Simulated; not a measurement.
(GaP)4/(InP)6 zinc blende (001) superlattice on GaAs, space group P-4m2.

```xyz
20
Lattice="4.0642 0.0000 0.0000 0.0000 4.0642 0.0000 0.0000 0.0000 29.1124" Properties=species:S:1:pos:R:3 pbc="T T T"
Ga     0.0000     0.0000     0.0485
P      2.0321     0.0000     1.3738
Ga     2.0321     2.0321     2.6974
P      0.0000     2.0321     4.0213
Ga     0.0000     0.0000     5.3453
P      2.0321     0.0000     6.6689
Ga     2.0321     2.0321     7.9942
P      0.0000     2.0321     9.3071
In     0.0000     0.0000    10.8611
P      2.0321     0.0000    12.4030
In     2.0321     2.0321    13.9465
P      0.0000     2.0321    15.4900
In     0.0000     0.0000    17.0338
P      2.0321     0.0000    18.5775
In     2.0321     2.0321    20.1212
P      0.0000     2.0321    21.6650
In     0.0000     0.0000    23.2085
P      2.0321     0.0000    24.7520
In     2.0321     2.0321    26.2939
P      0.0000     2.0321    27.8480
```

The numbers are results of PBE (plane waves to 420 eV, PAW), not measurements. Spin–orbit coupling is left out; PBE gaps are too small against experiment. Its k-point mesh 6×6×1, Fermi–Dirac width 0.01 eV.

List the levels next to the gap at Γ of this cell's own (folded) zone, from the top of the valence band (the table ends after a fixed count of bands, which can cut a degenerate set).


```csv
band,E − E_v (eV)
v4,-0.329
v3,-0.160
v2,0.000
v1,0.000
c1,0.699
c2,1.235
c3,1.292
c4,1.708
```
